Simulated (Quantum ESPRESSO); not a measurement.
Quantum ESPRESSO run on Cd (P-3m1, 2 atoms in the cell): self-consistent single point.

Method: PBE, GBRV 1.5 ultrasoft (PBE) pseudopotentials (plane waves; Quantum ESPRESSO 7.5).

```yaml
crystal:
  lattice:
    - [2.97106, 0.00000, 0.00000]
    - [-1.48553, 2.57301, 0.00000]
    - [0.00000, 0.00000, 5.60314]
  atoms:
    - { symbol: Cd, position: [0.33333, 0.66667, 0.25892] }
    - { symbol: Cd, position: [0.66667, 0.33333, 0.75000] }
```

Reference input (self-consistent single point, DFT, PBE, plane waves, GBRV 1.5 ultrasoft (PBE) pseudopotentials): ecutwfc = 40 Ry; ecutrho = 200 Ry; occupations = smearing; smearing = gaussian; degauss = 0.0073499 Ry; potentials = {Cd: cd_pbe_v1.uspp.F.UPF}; K_POINTS = automatic 9 9 4 0 0 0; conv_thr = 1e-11 Ry; mixing_beta = 0.4. This run's input differs from it in these lines:

```diff
@@ -18,3 +18,3 @@
  smearing = 'gaussian',
- degauss = 0.0073499,
+ degauss = 0.00147,
 /
@@ -30,3 +30,3 @@
 K_POINTS automatic
-9 9 4  0 0 0
+20 20 10  0 0 0
```

Log, with long lists cut:

```
     Self-consistent Calculation

     iteration #  1     ecut=    40.00 Ry     beta= 0.40

     negative rho (up, down):  4.333E-02 0.000E+00

     total energy              =    -229.38320444 Ry
     estimated scf accuracy    <       0.31373008 Ry

     iteration #  2     ecut=    40.00 Ry     beta= 0.40

     negative rho (up, down):  4.354E-02 0.000E+00

     total energy              =    -229.44404906 Ry
     estimated scf accuracy    <       0.00644392 Ry

     iteration #  3     ecut=    40.00 Ry     beta= 0.40

     negative rho (up, down):  4.436E-02 0.000E+00

     total energy              =    -229.44574308 Ry
     estimated scf accuracy    <       0.00141277 Ry

   [... 6 blocks of this kind left out ...]

     iteration # 10     ecut=    40.00 Ry     beta= 0.40

     negative rho (up, down):  4.453E-02 0.000E+00

     total energy              =    -229.44595322 Ry
     estimated scf accuracy    <          2.2E-10 Ry

     iteration # 11     ecut=    40.00 Ry     beta= 0.40

     negative rho (up, down):  4.453E-02 0.000E+00
     End of self-consistent calculation

     Number of k-points >= 100: set verbosity='high' to print the bands.

     the Fermi energy is    11.8765 ev

!    total energy              =    -229.44595322 Ry
     estimated scf accuracy    <          3.6E-12 Ry
     smearing contrib. (-TS)   =      -0.00001105 Ry
     internal energy E=F+TS    =    -229.44594217 Ry

     convergence has been achieved in  11 iterations

     negative rho (up, down):  4.453E-02 0.000E+00

     Forces acting on atoms (cartesian axes, Ry/au):

     atom    1 type  1   force =     0.00000000    0.00000000   -0.00451104
     atom    2 type  1   force =     0.00000000    0.00000000    0.00451104

     Total force =     0.006380     Total SCF correction =     0.000003

     negative rho (up, down):  4.453E-02 0.000E+00
          total   stress  (Ry/bohr**3)                   (kbar)     P=       31.68
   0.00022325   0.00000000   0.00000000           32.84        0.00        0.00
   0.00000000   0.00022325   0.00000000            0.00       32.84        0.00
   0.00000000   0.00000000   0.00019953            0.00        0.00       29.35

   JOB DONE.
```

The run converged in 11 iterations. Against the reference run the free energy drops by 16.6 meV/atom, the pressure goes from 3.51 to 3.17 GPa and the largest force goes from 0.128 to 0.116 eV/Å. The full log also holds: “c_bands:  1 eigenvalues not converged”.

The starting cell has typed, rounded lattice constants, without a prior relaxation at this level. Its lattice was rescaled by up to half a per cent. One atom was moved a little off its site on purpose. With a pressure of about 3 GPa the cell is away from its equilibrium volume at this level.

Cost on one core of a shared machine: roughly 2 min.
